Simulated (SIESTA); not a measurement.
SIESTA run on a (001) slab of SrO (cut from a parent of space group no. 225; 8 atoms in the cell): self-consistent single point.

Computed with GGA PBEsol, numerical atomic orbitals TZP, PseudoDojo PBEsol standard norm-conserving potentials (rewritten from UPF to PSML) in SIESTA 5.4.2.

```yaml
crystal:
  lattice:
    - [3.63043, 0.00000, 0.00000]
    - [-3.63043, 3.63043, 0.00000]
    - [0.00000, 0.00000, 21.70131]
  atoms:
    - { symbol: O, position: [0.00000, 0.50000, 0.44085] }
    - { symbol: O, position: [0.00000, 0.00000, 0.32256] }
    - { symbol: O, position: [0.00000, 0.50000, 0.67744] }
    - { symbol: O, position: [0.00000, 0.00000, 0.55915] }
    - { symbol: Sr, position: [0.00000, 0.00000, 0.44085] }
    - { symbol: Sr, position: [0.00000, 0.50000, 0.32256] }
    - { symbol: Sr, position: [0.00000, 0.00000, 0.67744] }
    - { symbol: Sr, position: [0.00000, 0.50000, 0.55915] }
```

Reference input (self-consistent single point, DFT, GGA PBEsol, numerical atomic orbitals TZP, PseudoDojo PBEsol standard norm-conserving potentials (rewritten from UPF to PSML)): XC.functional = GGA; XC.authors = PBEsol; potentials = PseudoDojo PBEsol standard; PAO.BasisSize = TZP; PAO.EnergyShift = 0.01 Ry; MeshCutoff = 350 Ry; kgrid.MonkhorstPack = 4 4 1; OccupationFunction = FD; ElectronicTemperature = 0.05 eV; MaxSCFIterations = 150; SCF.Mixer.Method = Broyden; SCF.Mixer.Weight = 0.2. This run's input differs from it in these lines:

```diff
@@ -34,4 +34,4 @@
 %block kgrid.MonkhorstPack
-    4   0   0  0.0
-    0   4   0  0.0
+   11   0   0  0.0
+    0  11   0  0.0
     0   0   1  0.0
```

The program printed (abridged):

```
        iscf     Eharris(eV)        E_KS(eV)     FreeEng(eV)     dDmax    Ef(eV) dHmax(eV)
   scf:    1    -5457.412431    -5504.892378    -5504.892378  4.160685 -7.726296 15.788420
   scf:    2    -5524.461458    -5516.315912    -5516.315912  1.844146 -4.985076  7.131492
   scf:    3    -5518.228460    -5518.588317    -5518.588317  1.877433 -4.003891  1.327022
   scf:    4    -5518.683138    -5518.755076    -5518.755076  0.519606 -4.408168  1.096846
   scf:    5    -5518.829094    -5518.797104    -5518.797104  0.120294 -4.098907  0.522397
   [... 4 lines left out ...]
   scf:   10    -5518.812512    -5518.812510    -5518.812510  0.001045 -3.812136  0.001395
   scf:   11    -5518.812510    -5518.812510    -5518.812510  0.000292 -3.811622  0.000712
   scf:   12    -5518.812510    -5518.812510    -5518.812510  0.000131 -3.811421  0.000383
   scf:   13    -5518.812510    -5518.812510    -5518.812510  0.000083 -3.811320  0.000318
SCF Convergence by DM+H criterion
max |DM_out - DM_in|         :     0.0000831987
max |H_out - H_in|      (eV) :     0.0003175342
SCF cycle converged after 13 iterations

Using DM_out to compute the final energy and forces

siesta: E_KS(eV) =            -5518.8125

siesta: E_KS - E_eggbox =     -5518.8125

siesta: Atomic forces (eV/Ang):
     1   -0.000000   -0.000000   -0.056268
     2    0.000000   -0.000000    0.182384
     3    0.000000   -0.000000   -0.182193
     4   -0.000000    0.000000    0.056064
     5   -0.000000    0.000000    0.019300
     6    0.000000   -0.000000   -0.515785
     7   -0.000000    0.000000    0.516178
     8   -0.000000   -0.000000   -0.019703
   Tot    0.000000   -0.000000   -0.000022
   Max    0.516178
   Res    0.158903    sqrt( Sum f_i^2 / 3N )
   Max    0.516178    constrained

   [... lines left out ...]
siesta: FreeEng =     -5518.812510
   [... lines left out ...]

siesta: Cell volume =        286.023441 Ang**3

siesta: Pressure (static):
siesta:                Solid            Molecule  Units
siesta:           0.00004849          0.00001468  Ry/Bohr**3
siesta:           0.00445241          0.00134777  eV/Ang**3
siesta:           7.13355280          2.15936628  kBar

siesta: Electric dipole (a.u.)  =   -0.000000   -0.000000   -0.000004
siesta: Electric dipole (Debye) =   -0.000000   -0.000000   -0.000011
```

The run converged in 13 iterations. Against the reference run the free energy falls by 3.7 meV/atom, the largest force moves little (0.511 to 0.516 eV/Å) and the gap on the mesh moves little (2.486 to 2.492 eV).

The starting cell has typed, rounded lattice constants, without a prior relaxation at this level. The slab is cut from that crystal, and its faces are unrelaxed. Its lattice was rescaled by up to half a per cent. Spin polarisation is off, though cut faces can carry moments; a gap of a slab can lie between surface states. Values carry the incompleteness of an atom-centred basis. The basis of the alkali or alkaline-earth atoms may lack their empty d shell, which can raise the gap.

Cost on one core of a shared machine: roughly 60 s.
